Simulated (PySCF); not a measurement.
PySCF 2.14.0, CAM-B3LYP/def2-svp: Au(OH)(MeCN) (CC#[N]->[Au][OH]), 9 atoms. The geometry is a generated start, not checked to be a minimum at this level.

```json
{
 "task": "energy",
 "method": "cam-b3lyp",
 "basis": "def2-svp",
 "mol.max_memory": "7000 MB",
 "mf.init_guess": "minao (default)",
 "mf.DIIS": "CDIIS (default)",
 "mf.diis_space": "8 (default)",
 "mf.conv_tol": "1e-09 (default)",
 "mf.grids.level": "3 (default)",
 "effective_core_potentials": "those of the basis set, past Kr",
 "basis functions (reference run)": "108",
 "grid points (reference run)": "119760"
}
```

```xyz
9

Au     1.6388    -0.3861    -1.3247
O      3.0973    -0.7964    -2.5037
H      3.5321    -0.0190    -2.8438
C     -1.7508     0.2679     1.4136
C     -0.6535     0.0650     0.5226
N      0.2344    -0.0929    -0.1925
H     -1.8635     1.3326     1.6187
H     -1.5671    -0.2611     2.3489
H     -2.6677    -0.1099     0.9609
```
Charge 0, spin multiplicity 1.

The reference run uses exact four-centre integrals. Single runs; times are not shown.

Settings tried, all else as in the reference:
- COSX exchange (sgx_fit, pjs) with fitted J, mf.with_df.grids_level_i = 1, mf.with_df.grids_level_f = 3
- density fitting
- density fitting of J alone, exact K
- COSX exchange (sgx_fit, pjs) with fitted J, mf.with_df.grids_level_i = 1, mf.with_df.grids_level_f = 2 (default)
- density fitting, auxbasis = autoaux
- COSX exchange (sgx_fit, pjs) with fitted J, mf.with_df.grids_level_i = 1, mf.with_df.grids_level_f = 1
- density fitting, auxbasis = def2-universal-jfit
- COSX exchange (sgx_fit, pjs) with fitted J, mf.with_df.grids_level_i = 1, mf.with_df.grids_level_f = 4

Q: Which settings reproduce the reference to 0.10 meV/atom in energy?

A: Within it: density fitting. At the edge (between 0.75 and 1.33 times the tolerance): density fitting, auxbasis = autoaux; COSX exchange (sgx_fit, pjs) with fitted J, mf.with_df.grids_level_i = 1, mf.with_df.grids_level_f = 1. Outside: density fitting of J alone, exact K; COSX exchange (sgx_fit, pjs) with fitted J, mf.with_df.grids_level_i = 1, mf.with_df.grids_level_f = 3; COSX exchange (sgx_fit, pjs) with fitted J, mf.with_df.grids_level_i = 1, mf.with_df.grids_level_f = 4; COSX exchange (sgx_fit, pjs) with fitted J, mf.with_df.grids_level_i = 1, mf.with_df.grids_level_f = 2 (default); density fitting, auxbasis = def2-universal-jfit.

```tsv
setting	energy against the reference
density fitting	−0.046 meV/atom
density fitting, auxbasis = autoaux	+0.086 meV/atom
COSX exchange (sgx_fit, pjs) with fitted J, mf.with_df.grids_level_i = 1, mf.with_df.grids_level_f = 1	−0.093 meV/atom
density fitting of J alone, exact K	−0.18 meV/atom
COSX exchange (sgx_fit, pjs) with fitted J, mf.with_df.grids_level_i = 1, mf.with_df.grids_level_f = 3	−0.18 meV/atom
COSX exchange (sgx_fit, pjs) with fitted J, mf.with_df.grids_level_i = 1, mf.with_df.grids_level_f = 4	−0.18 meV/atom
COSX exchange (sgx_fit, pjs) with fitted J, mf.with_df.grids_level_i = 1, mf.with_df.grids_level_f = 2 (default)	−0.18 meV/atom
density fitting, auxbasis = def2-universal-jfit	+220 meV/atom
```

Total energies are compared; such shifts often cancel in part in energy differences. sgx_fit (COSX, pjs=True) fits J as well, so its difference is the sum of the grid's shift in exchange and the fit's in Coulomb. def2-universal-jfit is made for Coulomb alone and misses functions that exchange needs. No test of the SCF solution's stability was run. Also tried and not ranked: density fitting, auxbasis = def2-universal-jkfit (same energy as a listed run). The tolerance is a choice made for this comparison.
